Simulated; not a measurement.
Start from CsSnI₃ in the cubic perovskite structure (space group Pm-3m, No. 221; a = 6.130 Å).

The change: a negative pressure, −1 GPa.

Levels (PAW): PBEsol (420 eV, no spin-orbit coupling); r2SCAN (500 eV, without spin-orbit coupling); HSE06 (420 eV, without spin-orbit coupling).

At the geometry relaxed with PBEsol, these levels gave the following band gaps, in shuffled order: (a) 0.78 eV, (b) 0.39 eV, (c) 0.55 eV.

Q: Match each gap to its level.

A: (a) HSE06; (b) PBEsol; (c) r2SCAN.

Single points use the geometry relaxed with PBEsol. HSE06 was sampled on its mesh, a few special points and the semilocal edge points, so its gap is an upper bound. With I present, leaving out spin-orbit coupling can change the band edges. Load acts through the strain it causes; cell and atoms are relaxed under it. Whether these cells are dynamically stable was not tested. Many cubic perovskites are stable only at high temperature; tilts and polar distortions were not tested.
